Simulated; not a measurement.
Migration barriers of interstitials in oxides: PBE bands (plane waves to 420 eV, PAW, climbing-image NEB) beside r2SCAN single points (500 eV) at the PBE geometries. Forward barriers of single hops from the lowest site run, static nuclei, no finite-size correction. The rows are a random draw from the bands that converged and passed our checks of state and shape. Saddle orders were checked for a part of the study's bands only and are not shown. Charge states are imposed. Spin-orbit coupling is left out.

```json
[
 {"Defect": "interstitial Cu in rutile SnO2, charge +1", "Route": "Cu moves farthest", "Hop (Å), direction in the unit cell": "3.42 along (-0.50, -0.50, 0.00)", "End over start, densest mesh run (eV)": "0.00", "Cell and PBE mesh": "72 sites, one k-point at (0.250, 0.250, 0.250)", "r2SCAN k-points": "same mesh", "PBE (eV)": "1.50"},
 {"Defect": "interstitial K in rock-salt MgO, charge +1", "Route": "K moves farthest", "Hop (Å), direction in the unit cell": "2.11 along (0.50, 0.00, 0.00)", "End over start, densest mesh run (eV)": "0.00", "Cell and PBE mesh": "64 sites, Γ", "r2SCAN k-points": "same mesh", "PBE (eV)": "0.56"},
 {"Defect": "interstitial Na in monoclinic HfO2, charge +1", "Route": "Na moves farthest", "Hop (Å), direction in the unit cell": "1.32 along (0.23, -0.08, 0.12)", "End over start, densest mesh run (eV)": "0.00", "Cell and PBE mesh": "96 sites, Γ", "r2SCAN k-points": "same mesh", "PBE (eV)": "0.10"},
 {"Defect": "interstitial Cu in alpha quartz, charge +1", "Route": "Cu moves farthest", "Hop (Å), direction in the unit cell": "1.86 along (0.05, -0.05, 0.33)", "End over start, densest mesh run (eV)": "0.00", "Cell and PBE mesh": "72 sites, Γ", "r2SCAN k-points": "same mesh", "PBE (eV)": "0.09"},
 {"Defect": "interstitial O in rutile SnO2, charge -2", "Route": "O moves farthest", "Hop (Å), direction in the unit cell": "0.83 along (0.04, -0.09, -0.21)", "End over start, densest mesh run (eV)": "0.05", "Cell and PBE mesh": "72 sites, one k-point at (0.250, 0.250, 0.250)", "r2SCAN k-points": "same mesh", "PBE (eV)": "0.08"},
 {"Defect": "interstitial O in monoclinic HfO2, charge -2", "Route": "O moves farthest", "Hop (Å), direction in the unit cell": "1.56 along (0.22, 0.13, 0.20)", "End over start, densest mesh run (eV)": "0.00", "Cell and PBE mesh": "96 sites, Γ", "r2SCAN k-points": "same mesh", "PBE (eV)": "0.52"},
 {"Defect": "interstitial Li in wurtzite ZnO, charge +1", "Route": "Li moves farthest", "Hop (Å), direction in the unit cell": "2.64 along (0.00, 0.01, 0.50)", "End over start, densest mesh run (eV)": "0.00", "Cell and PBE mesh": "72 sites, one k-point at (0.125, 0.250, 0.250)", "r2SCAN k-points": "same mesh", "PBE (eV)": "0.66"},
 {"Defect": "interstitial Li in corundum, charge +1", "Route": "Li moves farthest", "Hop (Å), direction in the unit cell": "3.53 along (-0.33, 0.33, -0.17)", "End over start, densest mesh run (eV)": "0.00", "Cell and PBE mesh": "120 sites, Γ", "r2SCAN k-points": "same mesh", "PBE (eV)": "2.40"}
]
```

What does r2SCAN give for each row, and how does it differ from PBE over these rows?

In the order of the rows: 1.40, 0.54, 0.12, 0.08, 0.06, 0.52, 0.69, 2.44 eV. Against PBE it lies higher in 1 of 8 rows and lower in 1 (differences over 0.03 eV). The mean difference is -0.01 eV (median 0.00) and the mean size 0.03 eV; the largest, -0.10 eV, is in row 1.
